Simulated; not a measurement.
A set of cells, compared by their work function (top / bottom face where they differ).

Cell A: a slab of Ag (fcc, Fm-3m) cut along (111), 4 atoms, hexagonal cell of 2.93 Å (7.4 Å²), symmetry P-3m1, 7.1 Å thick under 16 Å of vacuum, in-plane vectors held at the crystal's; planes from bottom to top: Ag × 4; all atoms within 0.5 Å of the crystal's sites, so no reconstruction; spin state with PBE: run without spin, k-point mesh 18×18×1.
```
Ag
1.0
    2.93298     0.00000     0.00000
    1.46649     2.54003     0.00000
    0.00000     0.00000    23.18430
Ag
4
Direct
  0.00000   0.00000   0.34619
  0.33333   0.33333   0.44894
  0.66667   0.66667   0.55106
  0.00000   0.00000   0.65381
```

Cell B: a slab of Ag (fcc, Fm-3m) cut along (111), 8 atoms, hexagonal cell of 2.93 Å (7.4 Å²), symmetry P-3m1, 16.7 Å thick under 16 Å of vacuum, in-plane vectors held at the crystal's; planes from bottom to top: Ag × 8; all atoms within 0.5 Å of the crystal's sites, so no reconstruction; spin state with PBE: run without spin, k-point mesh 18×18×1.
```
Ag
1.0
    2.93298     0.00000     0.00000
    1.46649     2.54003     0.00000
    0.00000     0.00000    32.76336
Ag
8
Direct
  0.66667   0.66667   0.24512
  0.00000   0.00000   0.31788
  0.33333   0.33333   0.39054
  0.66667   0.66667   0.46344
  0.00000   0.00000   0.53656
  0.33333   0.33333   0.60946
  0.66667   0.66667   0.68212
  0.00000   0.00000   0.75488
```

Plane-wave PAW calculations with the program, its default PAW set, cutoff 420 eV, 500 eV for r2SCAN. The structures are at rest with PBE, within the held lattices; other levels are single points on them. Neutral cells; Fermi-Dirac smearing of at most 0.10 eV in the solids, energies taken to zero width. The lattices are those relaxed with PBE, so at other levels the solids can be strained, which adds to the spread. Cells are local rest points, mostly with their start's symmetry. No correction for cell size. The runs are scalar-relativistic, without spin-orbit coupling. A dispersion term ran beside these levels; it doesn't touch the electrons. Vacuum level less Fermi level; the slabs are metallic.

What does r2SCAN give for the work function (top / bottom face where they differ) of each cell (eV)?


```
cell  r2SCAN
----  ------
A       4.44
B       4.38
```

With r2SCAN the top face's value of A exceeds that of B by 0.06 eV.

How do the other levels compare?


| system | PBE |
|---|---|
| A | 4.48 |
| B | 4.43 |

With PBE the top face's value of A exceeds that of B by 0.05 eV.
